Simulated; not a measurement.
Defect: interstitial Cu in CaCl2 (P4_2/mnm), charge state +1. All values below come from PBE, PAW (plane waves to 420 eV).

Cell of 72 host sites held at the relaxed PBE lattice; the Γ point alone; Fermi-Dirac width 0.01 eV, spin-restricted; finite-size errors left in. Energies are static. The charge state is imposed; whether it is stable for some Fermi level was not computed. Sites that were not tried may lie lower.

Barriers: single points on a 2×2×2 k-point mesh shifted by half a step at the bands' geometries.

The step: a direct jump of one Cu atom. Atoms about the jump, Cartesian Å from the middle of the jump, before and after:

```csv
atom,x0,y0,z0,x1,y1,z1
Cu1,0.00,0.00,1.04,0.00,0.00,-1.04
Cl2,1.80,-1.16,0.03,1.80,-1.15,-0.04
Cl3,-1.80,1.15,0.03,-1.80,1.15,-0.04
Cl4,1.15,1.80,2.06,1.27,1.99,2.07
Cl5,1.26,1.98,-2.08,1.15,1.80,-2.07
Cl6,-1.15,-1.80,2.06,-1.27,-1.99,2.08
Cl7,-1.26,-1.99,-2.08,-1.15,-1.80,-2.06
Ca8,0.01,3.35,-0.05,0.01,3.35,0.04
Ca9,-0.01,-3.35,-0.05,-0.01,-3.35,0.04
```

Problem. Predict the transition state.

Solution. 
| atom | x | y | z |
|---|---|---|---|
| Cu1 | 0.10 | 0.13 | 0.00 |
| Cl2 | 1.84 | -1.21 | 0.00 |
| Cl3 | -1.82 | 1.19 | 0.00 |
| Cl4 | 1.20 | 1.91 | 2.00 |
| Cl5 | 1.20 | 1.91 | -2.01 |
| Cl6 | -1.24 | -1.95 | 2.05 |
| Cl7 | -1.24 | -1.95 | -2.05 |
| Ca8 | 0.02 | 3.45 | 0.00 |
| Ca9 | -0.06 | -3.40 | 0.00 |
It lies 0.10 eV above the start and 0.10 eV above the end. The program found a first-order saddle point. Symmetry-equivalent saddle points exist between the same ends.
